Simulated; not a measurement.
Here is the system:

End structure of monolayer 1T SnSe2 under -4 % biaxial strain:

```xyz
3
Lattice="3.7138 0.0000 0.0000 -1.8569 3.2162 0.0000 0.0000 0.0000 22.5000" Properties=species:S:1:pos:R:3 pbc="T T T"
Sn     0.0000     0.0000    11.2500
Se     0.0000     2.1441    12.8937
Se     1.8569     1.0721     9.6063
```

Set-up: 3 atoms; mesh 6x6x1; 0.025 eV smearing; dipole correction on; single point; on the structure that PBE left under its start's symmetry; no spin, no spin-orbit, no U.

Task: What highest filled level below the top vacuum level does the program with HSE06, at the PBE geometry give?

Result: 6.20 eV

Task: What gap of the slab on its k-mesh does HSE06, at the PBE geometry give?

Result: 1.26 eV
